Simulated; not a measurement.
BaSnO$_{3}$ under load (space group R-3m), PBEsol with spin-orbit coupling, rigid bands run with an electronic-structure code. Condition of this run: uniaxial stress along [111] of -1 GPa (compression positive) (the target of the relaxation). Band gap 0.83 eV, N_c = 1.66e18 cm⁻³ and N_v = 2.88e20 cm⁻³ at 300 K, conductivity masses of 0.168 mₑ (electrons) and 1.93 mₑ (holes). Take k_BT = 0.02585 eV.

Q: A film of it is 5 nm thick. Estimate the confinement energies in an infinite well.

A: ħ²π²/(2m t²) = 0.376 eV·nm²/(m/mₑ × t²) gives 89.5 meV for electrons and 7.79 meV for holes, so the gap would widen to about 0.93 eV. Finite barriers and nonparabolic bands lower this, and with several valleys or bands the heaviest mass along the normal sets the lowest level, not this average.

Q: Find the intrinsic carrier density and the intrinsic Fermi level.

A: n_i = √(N_c N_v) exp(−E_g/2k_BT) = 2.19e19 × exp(−16.05) = 2.3e12 cm⁻³. The level lies (k_BT/2) ln(N_v/N_c) = 67 meV from mid-gap (positive towards the conduction band). Each 0.1 eV added to the gap lowers n_i by a factor of 6.9.

Q: What built-in voltage has an abrupt junction with N_A = 1e17 and N_D = 1e17 cm⁻³, all dopants ionised?

A: V_bi = E_g/e − (k_BT/e) ln(N_c N_v/(N_A N_D)) = 0.83 − 0.02585 × 10.77 = 0.55 V, for the computed gap.

Rigid bands with the computed gap; masses take one relaxation time for all states.
